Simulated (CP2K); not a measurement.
Short convergence ladders for Sn (R-3m, 2 atoms in the cell)

```yaml
crystal:
  lattice:
    - [4.60218, 0.00000, 0.00000]
    - [2.30109, 3.98561, 0.00000]
    - [2.30109, 1.32854, 3.75767]
  atoms:
    - { symbol: Sn, position: [0.00443, 0.00443, 0.00443] }
    - { symbol: Sn, position: [0.25000, 0.25000, 0.25000] }
```

Base method: PBE, GPW, DZVP-MOLOPT-SR-GTH basis, GTH-PBE potentials (GTH_POTENTIALS) in CP2K.

Base settings: CUTOFF = 400 Ry; REL_CUTOFF = 40 Ry; SMEAR/METHOD = FERMI_DIRAC; ELECTRONIC_TEMPERATURE = 232.09 K; KPOINTS/SCHEME = MONKHORST-PACK 3 3 3; XC_FUNCTIONAL = PBE; Sn/BASIS_SET = DZVP-MOLOPT-SR-GTH; Sn/POTENTIAL = GTH-PBE-q4; METHOD = GPW; EPS_DEFAULT = 1e-10.

**The k-point mesh at a smearing width of 0.05 eV**

In this ladder: ELECTRONIC_TEMPERATURE = 580.23 K. Moved along: GAMMA_CENTERED.

The second cell is the first with its lattice scaled by 0.98.

Only quantities that move along the ladder and can be compared are tabulated.

```tsv
KPOINTS/SCHEME	free energy less the last step's (meV/atom)	energy of the compressed cell less the first (meV/atom)	pressure (GPa)	largest difference of a force vector from the last step's (eV/Å)
MONKHORST-PACK 3 3 3	294.85	85.95	5.12	0.220
MONKHORST-PACK 4 4 4	97.99	69.18	3.82	0.078
MONKHORST-PACK 5 5 5	39.15	63.42	3.39	0.034
MONKHORST-PACK 6 6 6	17.36	61.53	3.25	0.012
MONKHORST-PACK 7 7 7	8.45	60.87	3.21	0.008
MONKHORST-PACK 8 8 8	4.33	60.68	3.20	0.007
MONKHORST-PACK 10 10 10	1.17	60.64	3.20	0.007
MONKHORST-PACK 12 12 12	0.26	60.61	3.20	0.004
MONKHORST-PACK 14 14 14	0.00	60.56	3.19	0.000
```

Coarsest KPOINTS/SCHEME that holds the free energy within 2 meV/atom of the last step, with all finer ones: MONKHORST-PACK 10 10 10; the step before is off by 4.3 meV/atom.

Coarsest KPOINTS/SCHEME that holds the energy of the compressed cell less the first within 2 meV/atom of the last step, with all finer ones: MONKHORST-PACK 6 6 6; the step before is off by 2.9 meV/atom.

The energy difference between the two cells stays within 1 meV/atom of the last step's from MONKHORST-PACK 6 6 6 on, the total only from MONKHORST-PACK 12 12 12 on: much of the error is common to both cells and cancels.

**The width of Gaussian smearing**

In this ladder: SMEAR/METHOD = GAUSSIAN; ELECTRONIC_TEMPERATURE = default; KPOINTS/SCHEME = MONKHORST-PACK 5 5 5.

Narrow widths need finer meshes than wide ones, so the last steps can hold mesh noise.

Only quantities that move along the ladder and can be compared are tabulated; pressure and forces are left out, as mesh noise rules them at narrow widths.

```tsv
SIGMA	free energy less the last step's (meV/atom)	energy extrapolated to zero width less the last step's (meV/atom)
1 eV	-60.40	15.46
0.5 eV	-11.55	1.46
0.3 eV	-3.73	-0.02
0.2 eV	-1.69	-0.37
0.1 eV	-0.45	-0.16
0.05 eV	0.00	0.00
```

Widest SIGMA that holds the free energy within 1 meV/atom of the last step, with all finer ones: 0.1 eV; the step before is off by 1.7 meV/atom.

Widest SIGMA that holds the energy extrapolated to zero width within 2 meV/atom of the last step, with all finer ones: 0.5 eV; the step before is off by 15 meV/atom.

The extrapolation to zero width removes most of the smearing's effect on the energy.

On the base run: the starting cell has typed, rounded lattice constants, without a prior relaxation at this level. Its lattice was rescaled by up to half a per cent. One atom was moved a little off its site on purpose. Values carry the incompleteness of an atom-centred basis. In the base run, with a pressure of about 5 GPa the cell is away from its equilibrium volume at this level. Without a gap this mesh is coarse (it stands for a supercell whose shortest vector is 14 Å).

Left out of this page: 2 runs of the series outside the window shown, repeating another row's setting, or not comparable.
